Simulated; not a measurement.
```
CELL_PARAMETERS angstrom
      3.54132     0.00000     0.00000
     -1.77066     3.06688     0.00000
      0.00000     0.00000    31.58000
ATOMIC_POSITIONS crystal
  S  0.66667 0.33333 0.29822
  Pt 0.00000 0.00000 0.33764
  S  0.33333 0.66667 0.37673
  S  0.00000 0.00000 0.46096
  Pt 0.66667 0.33333 0.49994
  S  0.33333 0.66667 0.53917
  S  0.66667 0.33333 0.62335
  Pt 0.00000 0.00000 0.66225
  S  0.33333 0.66667 0.70173
```

Methods: PBE+D3(BJ) (plane waves to 420 eV, PAW); PBE+D3(BJ) with spin-orbit coupling (plane waves to 420 eV, PAW). Geometries and values that name no level are of the first. Values not marked SOC have no spin–orbit coupling; PBE gaps are too small against experiment. Its k-point mesh 9×9×1, Fermi–Dirac width 0.01 eV. A dipole correction is on.

Name the layers and their stacking, and give its gap.

3 layers of PtS2, started at antiparallel, shifted by (2/3,1/3) (PtS2 octahedral (1T); facing atoms over hollows or bridges).
* **step of the vacuum level across the stack (top less bottom)**: +0.25 eV
* **PBE gap over the mesh and listed points off it**: 0.95 eV, indirect (lowest direct gap 1.18 eV)
* **valence and conduction edges under the vacuum level of the lower face**: 5.54 and 4.59 eV
* **PBE+SOC gap at the same geometry**: 0.96 eV
